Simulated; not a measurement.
## What B on a Ge site, symmetric start does to Ge

The reference is a 16-atom supercell of Ge in the diamond structure (space group Fd-3m, No. 227; a = 5.7622 Å) at its relaxed geometry.

One thing is altered: one Ge atom is replaced by B, atoms relaxed at fixed cell.

Level of theory: PBE, without spin-orbit coupling, earlier PAW set. Γ-centred 5×5×5 mesh, Fermi–Dirac width 0.05 eV.

* **Pressure**: -3.6 GPa (base 0.0 GPa)
* **Energy gained by relaxation**: 1.12 eV
* **Mean distance from the defect site to its nearest host atoms**: 224 pm (base 250 pm)

Final structure:

```
Ge15B
1.0
    0.00000     5.76221     5.76221
    5.76221     0.00000     5.76221
    5.76221     5.76221     0.00000
B Ge
1 15
Direct
  0.25000   0.25000   0.25000
  0.25308   0.25308   0.74692
  0.25308   0.74692   0.25308
  0.25308   0.74692   0.74692
  0.74692   0.25308   0.25308
  0.74692   0.25308   0.74692
  0.74692   0.74692   0.25308
  0.75000   0.75000   0.75000
  0.36228   0.36228   0.36228
  0.36228   0.36228   0.91317
  0.36228   0.91317   0.36228
  0.37119   0.87627   0.87627
  0.91317   0.36228   0.36228
  0.87627   0.37119   0.87627
  0.87627   0.87627   0.37119
  0.87627   0.87627   0.87627
```

The cell is small, so the values are those of an ordered compound at a high defect concentration; dilute-limit values will differ. The defect started on the symmetric site and kept its symmetry, so it may sit on a saddle. The final runs are not spin-polarised. The defect cell is not spin-polarised.
